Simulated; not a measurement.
GaAs under load (space group F-43m), PBEsol with spin-orbit coupling, rigid bands. Condition of this run: hydrostatic pressure 5 GPa (the target of the relaxation). Band gap 0.78 eV, N_c = 3.01e17 cm⁻³ and N_v = 1.12e19 cm⁻³ at 300 K, conductivity masses of 0.0566 mₑ (electrons) and 0.371 mₑ (holes). Take k_BT = 0.02585 eV.

### Question
What thermal injection velocity √(2k_BT/πm) limits a ballistic channel?

### Answer
2.26e7 cm/s for electrons and 8.83e6 cm/s for holes, a ratio of √(m_h/m_e) = 2.56, for dilute carriers.

### Question
A film of it is 8 nm thick. Estimate the confinement energies in an infinite well.

### Answer
ħ²π²/(2m t²) = 0.376 eV·nm²/(m/mₑ × t²) gives 104 meV for electrons and 15.8 meV for holes, so the gap would widen to about 0.90 eV. Finite barriers and nonparabolic bands lower this, and with several valleys or bands the heaviest mass along the normal sets the lowest level, not this average.

### Question
Find the intrinsic carrier density and the intrinsic Fermi level.

### Answer
n_i = √(N_c N_v) exp(−E_g/2k_BT) = 1.84e18 × exp(−15.09) = 5.2e11 cm⁻³. The level lies (k_BT/2) ln(N_v/N_c) = 47 meV from mid-gap (positive towards the conduction band). Each 0.1 eV added to the gap lowers n_i by a factor of 6.9.

Rigid bands with the computed gap; masses take one relaxation time for all states.
